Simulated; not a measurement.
A 71-atom cell of Ta vacancy + W on the Ta site in epsilon TaN, charge 0, off equilibrium (a step of a relaxation). Calculation: PBE, PAW (plane waves to 420 eV). 4×4×4 Γ-centred k-points, no spin polarisation. The relaxation began from host sites. No random moves were made, so the site's symmetry is held.

```
71
Lattice="10.455 0.000 0.000 -5.227 9.054 0.000 0.000 0.000 8.764" Properties=species:S:1:pos:R:3 pbc="T T T"
Ta    -0.020     2.994     1.436
Ta     2.603     1.480     1.436
N     -1.030     1.784    -0.006
N      2.061     0.000    -0.006
N      1.587     2.749     0.002
W      0.000     0.000     3.118
Ta    -0.001     3.021     4.379
Ta     2.616     1.510     4.379
N     -1.010     1.750     2.922
N      2.021     0.000     2.922
N      1.586     2.747     2.916
Ta     0.000     0.000     5.706
Ta    -0.017     3.007     7.328
Ta     2.613     1.489     7.328
N     -1.021     1.768     5.845
N      2.041     0.000     5.845
N      1.583     2.742     5.844
Ta    -2.612     4.523     0.000
Ta    -2.625     7.574     1.436
Ta     0.000     6.036     1.463
N     -3.640     6.305     0.002
N     -0.562     4.540     0.003
N     -1.014     7.271     0.003
Ta    -2.616     4.531     2.923
Ta    -2.611     7.544     4.379
Ta     0.000     6.036     4.379
N     -3.641     6.306     2.916
N     -0.562     4.520     2.914
N     -1.032     7.281     2.914
Ta    -2.618     4.534     5.839
Ta    -2.614     7.565     7.328
Ta     0.000     6.036     7.303
N     -3.644     6.312     5.844
N     -0.563     4.524     5.844
N     -1.028     7.280     5.844
Ta     5.223     0.000     0.000
Ta     5.227     3.018     1.463
Ta     7.872     1.514     1.436
N      4.213     1.783     0.003
N      7.280     0.000     0.002
N      6.804     2.757     0.003
Ta     5.232     0.000     2.923
Ta     5.227     3.018     4.379
Ta     7.839     1.511     4.379
N      4.196     1.773     2.914
N      7.282     0.000     2.916
N      6.821     2.747     2.914
Ta     5.235     0.000     5.839
Ta     5.227     3.018     7.303
Ta     7.859     1.519     7.328
N      4.200     1.774     5.844
N      7.288     0.000     5.844
N      6.818     2.750     5.844
Ta     2.616     4.530     0.000
Ta     2.645     7.540     1.436
Ta     5.207     6.060     1.436
N      1.576     6.297     0.003
N      4.665     4.513     0.003
N      4.197     7.269    -0.006
Ta     2.611     4.523     2.923
Ta     2.612     7.543     4.379
Ta     5.227     6.033     4.379
N      1.594     6.307     2.914
N      4.665     4.534     2.914
N      4.217     7.304     2.922
Ta     2.610     4.520     5.839
Ta     2.631     7.535     7.328
Ta     5.210     6.046     7.328
N      1.591     6.304     5.844
N      4.664     4.530     5.844
N      4.207     7.286     5.845
```

Problem. Which atoms (counted from 1) feel the largest forces, and how much energy is released by the end of this relaxation?

Solution. 
```json
[
 {"atom": "W6", "Fx": "0.00", "Fy": "0.00", "Fz": "-1.39", "size (eV/Å)": "1.39"},
 {"atom": "Ta12", "Fx": "0.00", "Fy": "0.00", "Fz": "0.89", "size (eV/Å)": "0.89"},
 {"atom": "N9", "Fx": "0.13", "Fy": "-0.23", "Fz": "0.02", "size (eV/Å)": "0.26"},
 {"atom": "N65", "Fx": "0.13", "Fy": "0.23", "Fz": "0.02", "size (eV/Å)": "0.26"},
 {"atom": "N10", "Fx": "-0.26", "Fy": "0.00", "Fz": "0.02", "size (eV/Å)": "0.26"}
]
```
Relaxation lowers the energy by 0.10 eV.
